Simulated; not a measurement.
zinc blende AlAs, (111) cell, strained to AlP (held in plane at the lattice of AlP): strain -3.84 and -3.84 % in plane, +2.00 % along the normal after relaxing.

```yaml
crystal:
  lattice:
    - [3.89495, 0.00000, 0.00000]
    - [-1.94747, 3.37312, 0.00000]
    - [0.00000, 0.00000, 10.12037]
  atoms:
    - { symbol: Al, position: [0.00000, 0.00000, 0.00296] }
    - { symbol: As, position: [0.00000, 0.00000, 0.24704] }
    - { symbol: Al, position: [0.33333, 0.66667, 0.33629] }
    - { symbol: As, position: [0.33333, 0.66667, 0.58038] }
    - { symbol: Al, position: [0.66667, 0.33333, 0.66962] }
    - { symbol: As, position: [0.66667, 0.33333, 0.91371] }
```

Values marked by level come from PBE (plane waves to 420 eV, PAW); HSE06 (plane waves to 420 eV, PAW). Geometries and values that name no level are of the first. Scalar-relativistic, without spin–orbit coupling; PBE gaps are too small against experiment. Its k-point mesh 9×9×3, Fermi–Dirac width 0.01 eV. HSE06 ran on meshes of its own (6×6×2); its edges and gaps are taken over the mesh and over extra points off it, mostly where PBE has its edges.

All levels ran on one geometry.

```tsv
level	mesh	gap (eV)	valence edge over the mean potential (eV)	conduction edge (eV)
PBE	9×9×3	1.11	1.59	2.71
HSE06	6×6×2	1.74	1.15	2.89
```
